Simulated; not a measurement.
```xyz
24
Lattice="10.7058 0.0000 -0.5695 0.0000 5.2813 0.0000 0.4835 0.0000 5.5548" Properties=species:S:1:pos:R:3 pbc="T T T"
Sn     1.7166     2.5874     3.7354
Ce     7.0142     2.6481     3.7649
Sn     4.1198     2.6938     1.5347
Ce     9.5280     2.6332     0.9358
Sn     4.3616     5.2280     4.3121
Ce     9.7697     5.2887     3.7132
Sn     1.4748     0.0532     0.9580
Ce     6.7725    -0.0075     0.9875
O      0.8930     1.5425     5.3199
O      6.1440     0.8725     4.6500
O      4.9434     3.7388    -0.0498
O     10.3982     4.4087     0.0506
O      5.1851     4.1831     2.7276
O     10.6400     3.5132     2.8281
O      0.6512     1.0982     2.5425
O      5.9023     1.7681     1.8726
O      2.5833     4.2688     4.7293
O      8.3388     3.9490     5.0506
O      3.2531     1.0125     0.5408
O      8.2034     1.3322    -0.3500
O      3.4949     1.6281     3.3182
O      8.4451     1.3084     2.4275
O      2.3415     3.6531     1.9519
O      8.0971     3.9729     2.2732
```

Levels used, each named beside its values: PBE (plane waves to 420 eV, PAW); HSE06 (plane waves to 420 eV, PAW). Geometries and values that name no level are of the first. No spin–orbit coupling; the runs are not spin-polarised; cerium has no Hubbard term. Its k-point mesh 2×4×4, Fermi–Dirac width 0.01 eV. HSE06 ran on meshes of its own (2×3×3); its edges and gaps are taken over the mesh and over extra points off it, mostly where PBE has its edges.

**Question.** Give the composition and order of this alloy cell, and its volume, bond lengths and gap.

**Answer.** A 24-atom cell of (Ce,Sn)O2 started in the monoclinic (baddeleyite) structure, site fractions Ce 0.500, Sn 0.500, short-range order +0.71 among the nearest mixed sites of the first mixed sublattice (0 is random, a negative value favours unlike neighbours), space group P2_1/c at the end, an ordered arrangement that its symmetry holds.
* **volume per atom**: 13.15 Å³
* **Ce–O bonds (within 1.22 times the sum of covalent radii)**: 2.400 Å on average, from 2.166 to 2.603 (32)
* **O–Sn bonds (within 1.22 times the sum of covalent radii)**: 2.110 Å on average, from 2.037 to 2.185 (24)
* **check of the structure type**: not passed: over a tenth of the atoms count other neighbours than the ideal type within 1.2 times their shortest bond (scaled by covalent radii), so no mixing enthalpy is given
* **PBE gap over the mesh and listed points off it**: 1.83 eV
* **HSE06 gap (2×3×3 mesh)**: 3.57 eV
